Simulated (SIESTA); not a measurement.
## A short convergence ladder for Ag (Fm-3m, 1 atom in the cell)

```
Ag
1.0
    0.00000     2.05523     2.05523
    2.05523     0.00000     2.05523
    2.05523     2.05523     0.00000
Ag
1
Cartesian
  0.00000   0.00000   0.00000
```

Base method: GGA PBE, numerical atomic orbitals DZP, PseudoDojo PBE standard norm-conserving potentials (rewritten from UPF to PSML) (SIESTA).

Base settings: XC.functional = GGA; XC.authors = PBE; potentials = PseudoDojo PBE standard; PAO.BasisSize = DZP; PAO.EnergyShift = 0.01 Ry; MeshCutoff = 400 Ry; kgrid.MonkhorstPack = 8 8 8; OccupationFunction = FD; ElectronicTemperature = 1160.45 K; MaxSCFIterations = 150.

Core times come from one kind of shared machine, to one figure; runs under 30 s give none.

**The size of a vacancy's supercell**

On Ag (Fm-3m, 4 atoms in the cell), and larger cells.

Steps: 2 x 2 x 1 supercell, one Ag atom taken out, nothing relaxed; 2 x 2 x 2 supercell, one Ag atom taken out, nothing relaxed; and so on, with the mesh thinned in proportion.

Only quantities that move along the ladder and can be compared are tabulated.

```csv
atoms,unrelaxed vacancy energy (eV),core time / last (rough)
4,1.015,–
8,1.216,0.3
12,1.293,0.5
18,1.264,1
```

Smallest size that holds the unrelaxed vacancy energy within 0.1 eV of the last step, with all finer ones: 8, at about 0.3 of the last step's time; the step before is off by 0.25 eV.

On the base run: the starting cell has typed, rounded lattice constants, without a prior relaxation at this level. Its lattice was rescaled by up to half a per cent. Values carry the incompleteness of an atom-centred basis: no orbitals were kept on the empty site, which raises the vacancy energy at every size, so the ladder shows convergence with cell size only, not the basis-set limit.

Left out of this page: 1 run of the series outside the window shown, repeating another row's setting, or not comparable.
